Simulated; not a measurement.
The reference is BP in the zinc blende structure (space group F-43m, No. 216; a = 4.548 Å). Axes: x, y, z lie along the cube axes.

The values are results of Kohn–Sham DFT with the PBE functional, run with PAW and 420 eV plane waves, no spin-orbit coupling, not measurements.

For the base:

The valence-band top at Γ is 0.00, 0.00, 0.00 eV.

The change: biaxial strain +1.25 %, plane normal [111], relaxed out of plane (Cartesian); in-plane vectors clamped, the third vector and the atoms free.

### Question
What does the calculation give for the ratio −ε⊥/ε∥ and valence-band top at Γ after the change?

### Answer
The ratio −ε⊥/ε∥ is 0.18; the valence-band top at Γ (three highest levels, from the VBM) goes from 0.00, 0.00, 0.00 eV to 0.00, -0.11, -0.11 eV.

The levels and masses belong to the bands next to the band gap. No phonon test of stability was made.
